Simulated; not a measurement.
## Sb, thickness series

Start from Sb in the A7 type structure (space group R-3m, No. 166; a = 4.3279 Å, c = 11.3443 Å (hexagonal axes); layered).

Free-standing slabs (2 atom(s) a layer) normal to the stacking axis with 15 Å of vacuum; in-plane cell relaxed.

Level of theory: r2SCAN+rVV10, PAW, 500 eV (no SOC).

Notes on the quantities. excess energy per area of both faces: slab less bulk energy over the cell's area: twice a surface energy; uncertain by up to 0.08 J/m².

```json
[
 {"case": "base", "band gap": "zero", "excess energy per area of both faces": "–", "thickness between the outermost nuclei": "–", "in-plane lattice parameter a": "4.328 Å"},
 {"case": "1 layer", "band gap": "1.50 eV", "excess energy per area of both faces": "0.43 J/m²", "thickness between the outermost nuclei": "1.62 Å", "in-plane lattice parameter a": "4.070 Å"},
 {"case": "2 layers", "band gap": "0.22 eV", "excess energy per area of both faces": "0.53 J/m²", "thickness between the outermost nuclei": "5.55 Å", "in-plane lattice parameter a": "4.195 Å"},
 {"case": "3 layers", "band gap": "zero", "excess energy per area of both faces": "0.6 J/m²", "thickness between the outermost nuclei": "9.41 Å", "in-plane lattice parameter a": "4.235 Å"},
 {"case": "4 layers", "band gap": "zero", "excess energy per area of both faces": "0.6 J/m²", "thickness between the outermost nuclei": "13.21 Å", "in-plane lattice parameter a": "4.258 Å"}
]
```

Slab and bulk use different k-meshes, which limits the precision of the excess energy. With Sb present, leaving out spin-orbit coupling can change the band edges. No phonon test of stability was made. Bulk Sb is a semimetal, so its zero gap is a property of the material; whether the thin slabs have a small gap or none can depend on the functional.
